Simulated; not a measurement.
System: CdCO3 (R-3c, No. 167). Method: r²SCAN (PAW).

Numerical settings: plane-wave cutoff 560 eV, 8×8×8 k mesh, Fermi–Dirac smearing 0.01 eV, scalar-relativistic PAW data made under PBE.

Cell (relaxed at this level):

```
CdCO3
1.0
    2.47172     1.42705     5.43175
   -2.47172     1.42705     5.43175
    0.00000    -2.85410     5.43175
Cd O C
2 6 2
Direct
  0.50000   0.50000   0.50000
  0.00000   0.00000   0.00000
  0.01015   0.75000   0.48985
  0.98985   0.25000   0.51015
  0.75000   0.48985   0.01015
  0.25000   0.51015   0.98985
  0.48985   0.01015   0.75000
  0.51015   0.98985   0.25000
  0.75000   0.75000   0.75000
  0.25000   0.25000   0.25000
```

Q: Estimate the band gap and bulk modulus that the calculation returns.

A: 
band gap: 3.47 eV (on the SCF k mesh)
bulk modulus: 100.0 GPa

Note: the bulk modulus is −V dP/dV from two relaxed cells at ±2 % in volume.

Spin–orbit coupling is not included.

Cost on a shared machine: around 2.9 core-minutes (rough).
